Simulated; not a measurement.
Model: beta-cristobalite SiO2(111) with single silanols, 2x2 cell, lowest Si atoms H-capped and held; cell 10.3 x 10.3 Å at 60°; in-plane lattice constant set by hand; about 7 Å thick over the host's atoms, 24 atoms held. Method: PBE-D3(BJ) (plane waves to 420 eV, PAW). k mesh 1 x 1 x 1. The slab states were run without spin polarisation. No spin-orbit coupling. A thicker slab, a larger cell or a denser mesh can move such energies by a tenth of an eV or more. Energies are static: no zero-point or thermal part. Each state was relaxed from one prepared geometry.

End state of this step: H2O attacks the fragment of SnCl4 (once exchanged) and HCl forms. Atoms near the product:

```
atom     x (Å)   y (Å)   z (Å)
------  ------  ------  ------
O(48)    9.972  -0.382   9.174
H(49)    9.993   0.312   9.859
O(50)    7.690   4.076   9.120
Sn(a0)   7.155   4.875  10.795
Cl(a2)   4.941   4.494  11.404
Cl(a3)   7.636   7.142  10.914
Cl(a4)  10.511   1.878  11.502
O(b0)    8.268   3.885  12.105
H(b1)    9.511   2.728  11.685
H(b2)    7.735   3.557  12.849
```

Task: What energy does it take to move HCl into the gas, one a cell, with the surface relaxed behind it, and what are its closest contacts before it leaves?

Result: 0.43 eV. Its closest contacts to the rest of the cell: H(b1)...O(b0) 1.75 Å, H(b1)...H(b2) 2.28 Å, Cl(a4)...H(49) 2.33 Å.

The cristobalite slab is an idealised model of a hydroxylated silica surface, not a relaxed bulk phase.
